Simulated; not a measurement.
A user runs the unnamed code on Cl (Cmce, 4 atoms in the cell) and asks whether the run is sound. The aim is a self-consistent single point with DFT, PBE, plane waves, PAW files.

Input as run:

Unnamed-code input:
```yaml
# Cl
crystal:
  lattice:
    - [2.201024, -3.065712, 0.000000]
    - [2.201024, 3.065712, 0.000000]
    - [0.000000, 0.000000, 8.116276]
  atoms:
    - { symbol: Cl, position_ang: [3.860596, -0.000000, 7.280300] }
    - { symbol: Cl, position_ang: [2.742476, -0.000000, 3.222162] }
    - { symbol: Cl, position_ang: [1.659572, 0.000000, 4.894114] }
    - { symbol: Cl, position_ang: [0.541452, -0.000000, 0.835976] }
basis:
  ecutwfc: 125.0 eV
kpoints:
  mp_grid:
    grid: [8, 8, 4]
hamiltonian:
  xc: pbe
  pseudopotentials:
    paw: { folder: ./paw }
    kind: paw
scf:
  occupations:
    method: fermi_dirac
    width: 0.02 eV
output:
  forces: true
  eigenvalues: true
  stress: true
```

Output (repeated stretches shortened):

```
WARN basis.ecutwfc = 125 eV is below the records' recommended cutoff, and the density's cutoff is lower with it unless basis.ecutrho_ratio is high enough to …
WARN dft: RAYON_NUM_THREADS=1 ignored (pool sized by the plan → 1); use --threads N
Pseudopotentials: kind: paw
Pseudopotential: Cl, paw, valence charge 7
Crystal: 4 atoms, lattice volume = 109.532 Å³
Basis set: ecut = 125 eV, 343 PW (Γ), exchange–correlation on 30×30×60 points (8 copies of the dense FFT grid, shifted against one another)
Bands: 18, of which v1, the nominal top of the filled ones, is band 14 counted from 1 (13 counted from 0)
Symmetry: 8 space group operations
Space group: Cmce (ITA 64), of the structure as read, at distance tolerance 4.8e-5 Å
k-points: 63 of 256
Initial density: superposition of atomic densities (chi_scale 0.1, normalization cell)
Initial wavefunctions: pseudopotential atomic-orbital guess
Eigensolver: davidson
Functional: x = pbe(κ = 0.804, μ = 0.2195149727645171), c = pbe(β = 0.06672455060314922)
SCF iter   1: F=—  HF=-4307.935476 eV  |F-HF|=—  |Δ(HF+E_count)|=         —  Δρ=6.40e-2  dr2=2.56e0  ethr=3.10e-3  ⟨swp⟩=6.3  Hψ=6127  notcnv=0
all-band conjugate gradients solve this SCF's bands
preconditioner: auto → Resta (q_TF=auto, 2.174 Å⁻¹)
SCF iter   2: F=—  HF=-4307.262867 eV  |F-HF|=—  |Δ(HF+E_count)|=   6.73e-1  Δρ=3.29e-2  dr2=6.21e-1  ethr=3.10e-3  ⟨swp⟩=2.9  Hψ=2756  notcnv=0
   [... lines left out ...]
SCF iter   5: F=—  HF=-4307.076724 eV  |F-HF|=—  |Δ(HF+E_count)|=   2.77e-4  Δρ=1.16e-4  dr2=1.82e-5  ethr=1.12e-6  ⟨swp⟩=2.1  Hψ=1695  notcnv=0
SCF iter   6: F=—  HF=-4307.075194 eV  |F-HF|=—  |Δ(HF+E_count)|=   1.53e-3  Δρ=2.48e-5  dr2=4.99e-7  ethr=6.49e-8  ⟨swp⟩=2.1  Hψ=1784  notcnv=0
SCF iter   7: F=-4307.075195 eV  HF=-4307.075195 eV  |F-HF|=2.26e-9  |Δ(HF+E_count)|=   6.45e-7  Δρ=5.39e-6  dr2=1.76e-8  ethr=3.57e-10  ⟨swp⟩=6.0  Hψ=5328  notcnv=0
SCF 1 converged in 7 iterations: F = -4307.075195 eV  dr2 = 1.76e-8
Free energy (F): -4307.075195 eV
Internal energy: -4307.075195 eV  (E = F + TS)
E sigma→0 (E₀):  -4307.075195 eV
Fermi energy:    2.410444 eV
--- Forces (eV/Å), atoms counted from 1 ---
  atom   1  Cl    -1.38131702    -0.00000000    -2.07808865
  atom   2  Cl     1.38131702    -0.00000000    -2.07808865
  atom   3  Cl    -1.38131702     0.00000000     2.07808865
  atom   4  Cl     1.38131702     0.00000000     2.07808865
--- Stress (GPa, compression-positive) ---
        5.047558       0.000000      -0.000000
        0.000000       0.865534       0.000000
       -0.000000       0.000000      11.201805
  P = ⅓ Tr σ = 5.7050 GPa (57.050 kbar)
  The stress holds the Pulay correction. Without it, at fixed plane waves, as pw.x and ABINIT print it: P = -42.2322 GPa
```

Can these results be used? Check the input.

The run is not sound. The fault is a basis or grid far too coarse for these potentials. The error of an incomplete plane-wave basis or grid does not cancel at such settings. To fix it, restore the cutoff that the potentials need and check convergence. The run converged in 7 iterations without an error; against the sound input the free energy rises by 2.70 eV/atom, the pressure goes from 2.05 to 5.70 GPa, the largest force goes from 0.495 to 2.495 eV/Å and the gap on the mesh goes from 2.581 to 2.478 eV. At a fixed set of plane waves, without the program's Pulay estimate, the pressure is -42.23 GPa against 2.04 GPa.

The sound input it was made from differs as follows (other fixes are possible):
```diff
-  ecutwfc: 125.0 eV
+  ecutwfc: 420.0 eV
```

With that input, the run converged in 7 iterations: free energy E − TS (on the zero of these files) -4317.8630 eV; top of the valence band (on the code's own zero) 0.95 eV; gap on the k-point mesh 2.58 eV; pressure 2.05 GPa; largest force (vector length) 0.495 eV/Å (DFT, PBE, plane waves, PAW files).

On the sound input: the starting cell has typed, rounded lattice constants, without a prior relaxation at this level. Its lattice was rescaled by a random factor within 2.5 % of one. The unnamed code's pressure includes its estimate of the finite-basis (Pulay) stress.
